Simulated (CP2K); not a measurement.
Input and output of a self-consistent single point for a (100) slab of LiI (cut from a parent of space group no. 225; 4 atoms in the cell) (CP2K).

Level of theory: PBE, GPW, DZVP-MOLOPT-SR-GTH basis, GTH-PBE potentials (GTH_POTENTIALS) in CP2K.

The change in words: vacuum of 8 angstrom (first run: 14 Å); SURFACE_DIPOLE_CORRECTION: default → T. Reference geometry:
```xyz
4
Lattice="4.2781 0.0000 0.0000 -4.2781 4.2781 0.0000 0.0000 0.0000 17.0250" Properties=species:S:1:pos:R:3 pbc="T T T"
I      0.0000     0.0000     7.0000
I     -2.1390     2.1390    10.0250
Li     0.0000     0.0000    10.0250
Li    -2.1390     2.1390     7.0000
```

Reference input (self-consistent single point, DFT PBE, GPW, DZVP-MOLOPT-SR-GTH basis, GTH-PBE potentials (GTH_POTENTIALS)): CUTOFF = 400 Ry; REL_CUTOFF = 50 Ry; SMEAR/METHOD = FERMI_DIRAC; ELECTRONIC_TEMPERATURE = 580.23 K; KPOINTS/SCHEME = MONKHORST-PACK 4 4 1; GAMMA_CENTERED = T; XC_FUNCTIONAL = PBE; I/BASIS_SET = DZVP-MOLOPT-SR-GTH; I/POTENTIAL = GTH-PBE-q7; Li/BASIS_SET = DZVP-MOLOPT-SR-GTH; Li/POTENTIAL = GTH-PBE-q3; METHOD = GPW. This run's input differs from it in these lines:

```diff
@@ -11,2 +11,4 @@
     POTENTIAL_FILE_NAME GTH_POTENTIALS
+    SURFACE_DIPOLE_CORRECTION T
+    SURF_DIP_DIR Z
     &QS
@@ -66,3 +68,3 @@
       B -4.27806700 4.27806700 0.00000000
-      C 0.00000000 0.00000000 17.02501300
+      C 0.00000000 0.00000000 11.02500400
       PERIODIC XYZ
@@ -70,6 +72,6 @@
     &COORD
-      I        0.00000000     0.00000000     7.00000435
-      I       -2.13903350     2.13903350    10.02500865
-      Li       0.00000000     0.00000000    10.02500865
-      Li      -2.13903350     2.13903350     7.00000435
+      I        0.00000000     0.00000000     4.00000375
+      I        2.13903350     2.13903350     7.02500025
+      Li       0.00000000     0.00000000     7.02500025
+      Li       2.13903350     2.13903350     4.00000375
     &END COORD
```

Log, with long lists cut:

```
 SCF WAVEFUNCTION OPTIMIZATION

  Step     Update method      Time    Convergence         Total energy    Change

 *******************************************************************************
 *   ___                                                                       *
 *  /   \                                                                      *
 * [ABORT]                                                                     *
 *  \___/       Dipole correction needs more vacuum space above the surface    *
 *    |                                                                        *
   [... lines left out ...]
 * / \                                                    surface_dipole.F:207 *
 *******************************************************************************

 ===== Routine Calling Stack =====

            9 calc_dipsurf_potential
            8 qs_ks_build_kohn_sham_matrix
            7 rebuild_ks_matrix
            6 qs_ks_update_qs_env
            5 scf_env_do_scf_inner_loop
            4 scf_env_do_scf
            3 qs_energies
            2 qs_forces
            1 CP2K
Abort(1) on node 0 (rank 0 in comm 0): application called MPI_Abort(MPI_COMM_WORLD, 1) - process 0
```

The program stopped with an error. 

The starting cell has typed, rounded lattice constants, without a prior relaxation at this level. The slab is cut from that crystal, and its faces are unrelaxed. Its lattice was rescaled by up to half a per cent. Values carry the incompleteness of an atom-centred basis.
